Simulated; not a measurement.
Take Au in the fcc (Cu type) structure (space group Fm-3m, No. 225; a = 4.1579 Å; relaxed with 0.1 eV smearing) as the base. Axes: x, y, z lie along the cube axes.

Computed with DFT with PBE, PAW potentials and a 420 eV plane-wave cutoff, scalar-relativistic without spin-orbit coupling, earlier PAW set.

Before the change:

| Quantity | Result |
|---|---|
| Pressure | 0.0 GPa |
| Shortest interatomic distance | 5.556 bohr |

Now apply this change: uniaxial strain ε_xx = −2.17 %, all other strain components held at zero; the atoms relax in the strained cell.

**Question.** What happens to the pressure?

**Answer.** The pressure (mean of the normal stresses, compression positive) goes from zero to 3.3 GPa.

**Question.** Estimate the effect on the energy relative to the base.

**Answer.** The energy rises by 4.2 meV/atom.

**Question.** Predict the new shortest interatomic distance.

**Answer.** The shortest interatomic distance falls by 0.060 bohr, from 5.556 bohr to 5.496 bohr.

Whether these cells are dynamically stable was not tested.
